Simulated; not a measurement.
Start of a relaxation of Si0.5Ge0.5 (zinc blende type, (110) cell of 16 atoms) strained to Ge (held in plane at the lattice of Ge; the alloy is one fixed pattern in a 16-atom cell, repeated, and so ordered) (the substrate's cell is 0.3 % off cubic on its mesh, so the two in-plane strains differ):

```
CELL_PARAMETERS angstrom
      8.15529     0.00000     0.00000
      0.00000    11.50129     0.00000
      0.00000     0.00000     3.90314
ATOMIC_POSITIONS crystal
  Si 0.00000 0.00000 0.00000
  Ge 0.00000 0.50000 0.00000
  Ge 0.50000 0.00000 0.00000
  Si 0.50000 0.50000 0.00000
  Si 0.25000 0.12500 0.00000
  Si 0.25000 0.62500 0.00000
  Si 0.75000 0.12500 0.00000
  Ge 0.75000 0.62500 0.00000
  Ge 0.25000 0.25000 0.50000
  Ge 0.25000 0.75000 0.50000
  Ge 0.75000 0.25000 0.50000
  Si 0.75000 0.75000 0.50000
  Si 0.00000 0.37500 0.50000
  Ge 0.00000 0.87500 0.50000
  Ge 0.50000 0.37500 0.50000
  Si 0.50000 0.87500 0.50000
```

Calculation: PBE (plane waves to 420 eV, PAW). Scalar-relativistic, without spin–orbit coupling. Its k-point mesh 4×3×8, Fermi–Dirac width 0.01 eV.

Held fixed: cell quantities a, b, angles; free forces relaxed under 0.015 eV/Å.

Problem. What does it relax into, and how much energy is released?

Solution. The energy falls by 0.141 eV, and the end has space group Pm, which the start had and the run cannot lower.

```
CELL_PARAMETERS angstrom
      8.15529     0.00000     0.00000
      0.00000    11.50129     0.00000
      0.00000     0.00000     3.92148
ATOMIC_POSITIONS crystal
  Si 0.99933 0.00370 0.00000
  Ge 0.00300 0.49991 0.00000
  Ge 0.50084 0.00025 0.00000
  Si 0.49695 0.50337 0.00000
  Si 0.24628 0.12107 0.00000
  Si 0.25366 0.62219 0.00000
  Si 0.75383 0.12250 0.00000
  Ge 0.74611 0.62707 0.00000
  Ge 0.24619 0.24810 0.50000
  Ge 0.25385 0.74924 0.50000
  Ge 0.75374 0.24955 0.50000
  Si 0.74637 0.75413 0.50000
  Si 0.00068 0.37316 0.50000
  Ge 0.99703 0.87630 0.50000
  Ge 0.49916 0.37656 0.50000
  Si 0.50298 0.87289 0.50000
```
